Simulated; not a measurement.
Start from BN in the h-BN type structure (space group P6_3/mmc, No. 194; layered, stacked along the Cartesian z axis).

```
BN
1.0
    2.49985     0.00000     0.00000
   -1.24992     2.16493     0.00000
    0.00000     0.00000     6.41293
B N
2 2
Direct
  0.33333   0.66667   0.25000
  0.66667   0.33333   0.75000
  0.33333   0.66667   0.75000
  0.66667   0.33333   0.25000
```

Calculations: Kohn–Sham DFT with the PBEsol-D3(BJ) functional, run with PAW and 420 eV plane waves, scalar-relativistic without spin-orbit coupling, earlier PAW set.

Base values:

| Property | Result |
|---|---|
| Smallest direct gap | 4.49 eV |
| Band gap | 4.08 eV |
| Volume per atom | 8.68 Å³ |
| Gap character | indirect, k = (0.267, 1/3, 0) in the run's primitive reciprocal basis → M |

Modification: cell and atoms relaxed at a pressure of 4.2 GPa.

Estimate the effect on the smallest direct gap, band gap, volume per atom and gap character.

The smallest direct gap drops by 0.22 eV, from 4.49 eV to 4.27 eV; the band gap drops by 0.12 eV to 3.96 eV; the volume per atom shrinks by 0.73 Å³, from 8.68 Å³ to 7.95 Å³; the gap stays indirect, from near K to M or close to it. The band edges are so flat there that their exact k-points depend on the sampling.

Load acts through the strain it causes; cell and atoms are relaxed under it. Whether these cells are dynamically stable was not tested.
